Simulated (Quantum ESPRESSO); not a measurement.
A self-consistent single point of a sheet of TiSe2 (3 atoms in the cell) with Quantum ESPRESSO.

Method: PBE, PseudoDojo standard norm-conserving (PBE) pseudopotentials (plane waves; Quantum ESPRESSO 7.5).

The change in words: vacuum of 6 angstrom (first run: 14 Å). Reference geometry:
```
CELL_PARAMETERS angstrom
      3.54334     0.00000     0.00000
     -1.77167     3.06862     0.00000
      0.00000     0.00000    16.94002
ATOMIC_POSITIONS crystal
  Ti 0.00000 0.00000 0.50000
  Se 0.33333 0.66667 0.58678
  Se 0.66667 0.33333 0.41322
```

Reference input (self-consistent single point, DFT, PBE, plane waves, PseudoDojo standard norm-conserving (PBE) pseudopotentials): ecutwfc = 90 Ry; occupations = smearing; smearing = gauss; degauss = 0.0099958 Ry; potentials = {Ti: Ti.upf, Se: Se.upf}; K_POINTS = automatic 6 6 1 0 0 0; conv_thr = 1e-10 Ry; mixing_beta = 0.4. This run's input differs from it in these lines:

```diff
@@ -26,5 +26,5 @@
 ATOMIC_POSITIONS bohr
-Ti    0.0000000000    0.0000000000   16.0060020074
-Se    0.0000000000    3.8658991088   18.7839076798
-Se    3.3479668367    1.9329495544   13.2280963350
+Ti    0.0000000000    0.0000000000    8.4470842808
+Se    0.0000000000    3.8658991088   11.2249924174
+Se    3.3479668367    1.9329495544    5.6691761442
 K_POINTS automatic
@@ -34,3 +34,3 @@
   -1.7716677528     3.0686185621     0.0000000000
-   0.0000000000     0.0000000000    16.9400230000
+   0.0000000000     0.0000000000     8.9400090000
```

Output (repeated stretches shortened):

```
     Self-consistent Calculation

     iteration #  1     ecut=    90.00 Ry     beta= 0.40

---- Real-time Memory Report at c_bands before calling an iterative solver
           111 MiB given to the printing process from OS
            77 MiB allocation reported by mallinfo(arena+hblkhd)
------------------

     Threshold (ethr) on eigenvalues was too large:
     Diagonalizing with lowered threshold

---- Real-time Memory Report at c_bands before calling an iterative solver
           127 MiB given to the printing process from OS
            87 MiB allocation reported by mallinfo(arena+hblkhd)
------------------

   [... lines left out ...]

---- Real-time Memory Report at c_bands before calling an iterative solver
           159 MiB given to the printing process from OS
           129 MiB allocation reported by mallinfo(arena+hblkhd)
------------------

     total energy              =    -603.89573771 Ry
     estimated scf accuracy    <          1.7E-10 Ry

     iteration # 13     ecut=    90.00 Ry     beta= 0.40

---- Real-time Memory Report at c_bands before calling an iterative solver
           159 MiB given to the printing process from OS
           129 MiB allocation reported by mallinfo(arena+hblkhd)
------------------
     End of self-consistent calculation

     the Fermi energy is     5.0141 ev

!    total energy              =    -603.89573771 Ry
     estimated scf accuracy    <          7.5E-12 Ry
     smearing contrib. (-TS)   =      -0.00085811 Ry
     internal energy E=F+TS    =    -603.89487960 Ry

     convergence has been achieved in  13 iterations

     Forces acting on atoms (cartesian axes, Ry/au):

     atom    1 type  1   force =     0.00000000   -0.00000000    0.00000000
     atom    2 type  2   force =     0.00000000    0.00000000    0.03455259
     atom    3 type  2   force =    -0.00000000    0.00000000   -0.03455259

     Total force =     0.048865     Total SCF correction =     0.000003

          total   stress  (Ry/bohr**3)                   (kbar)     P=       27.93
   0.00013379  -0.00000000  -0.00000000           19.68       -0.00       -0.00
  -0.00000000   0.00013379  -0.00000000           -0.00       19.68       -0.00
   0.00000000   0.00000000   0.00030197            0.00        0.00       44.42

   JOB DONE.
```

The run converged in 13 iterations. Against the reference run the free energy rises by 3.9 meV/atom and the largest force hardly changes (0.892 to 0.888 eV/Å).

The starting cell was generated: these elements placed on a structure prototype, without a prior relaxation; it need not be a known phase or ordering of this composition. Its lattice was rescaled in the plane by a random factor within 2.5 % of one. Spin polarisation is off, so a magnetic state, if there is one, cannot be reached.
